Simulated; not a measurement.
Consider a 32-atom cell of (Si,C) started in the hexagonal diamond (lonsdaleite) structure, site fractions Si 0.969, C 0.031, short-range order -0.03 in the first shell of the mixed sites (0 is random, a negative value favours unlike neighbours), space group Cm at the end. Its start:

```
CELL_PARAMETERS angstrom
      0.00000    -6.58077    -6.27400
      0.00000     6.58075    -6.27398
      7.59844     0.00001     6.27399
ATOMIC_POSITIONS crystal
  Si 0.67902 0.51278 0.25402
  Si 0.30246 0.63437 0.99926
  Si 0.80320 0.13511 0.00074
  Si 0.42559 0.26041 0.74844
  Si 0.52584 0.85926 0.50000
  Si 0.05211 0.38506 0.50000
  Si 0.17715 0.01197 0.25156
  Si 0.92501 0.75876 0.74598
  Si 0.44846 0.10500 0.50000
  Si 0.08080 0.24966 0.25421
  Si 0.56999 0.74151 0.25760
  Si 0.19741 0.86547 0.99972
  Si 0.32659 0.49545 0.74579
  Si 0.81238 0.98390 0.74240
  Si 0.95850 0.61862 0.50000
  Si 0.69769 0.36575 0.00028
  Si 0.63245 0.29977 0.50000
  Si 0.27407 0.46391 0.28403
  Si 0.75955 0.92259 0.24941
  Si 0.38486 0.05410 0.00106
  Si 0.49004 0.67987 0.71597
  Si 0.01014 0.17318 0.75059
  Si 0.16646 0.78713 0.50000
  Si 0.88380 0.55304 0.99894
  Si 0.48629 0.33163 0.25518
  Si 0.12024 0.45195 0.01014
  Si 0.61010 0.94181 0.98986
  Si 0.24111 0.06444 0.74305
  C  0.36521 0.69849 0.50000
  Si 0.86432 0.19719 0.50000
  Si 0.99807 0.82139 0.25695
  Si 0.73110 0.57645 0.74482
```

The mixing enthalpy is taken against the end members in the hexagonal diamond (lonsdaleite) type (which need not be the stable form of Si and C), relaxed in the same cell and mesh.

Levels used, each named beside its values: PBE (plane waves to 420 eV, PAW); HSE06 (plane waves to 420 eV, PAW). Geometries and values that name no level are of the first. Scalar-relativistic, without spin–orbit coupling; PBE gaps are too small against experiment. Its k-point mesh 3×3×3, Fermi–Dirac width 0.01 eV. HSE06 ran on meshes of its own (2×2×2); its edges and gaps are taken over the mesh and over extra points off it, mostly where PBE has its edges.

| end member | weight | volume per atom (Å³) |
|---|---|---|
| Si | 0.969 | 20.44 |
| C | 0.031 | 5.71 |

### Question
Predict the alloy's volume, bond lengths, mixing enthalpy and gap.

### Answer
The volume per atom comes out as 19.63 Å³ and the Si–Si bonds is 2.364 Å on average, from 2.328 to 2.418 (60). The C–Si bonds is 1.994 Å on average, from 1.984 to 2.006 (4). The mixing enthalpy per site of the mixed sublattice comes out as 34 meV and the departure of the mean lattice parameter from Vegard's line is -0.3 %. The PBE gap over the mesh and listed points off it comes out as 0.39 eV and the HSE06 gap (2×2×2 mesh) is 0.94 eV.
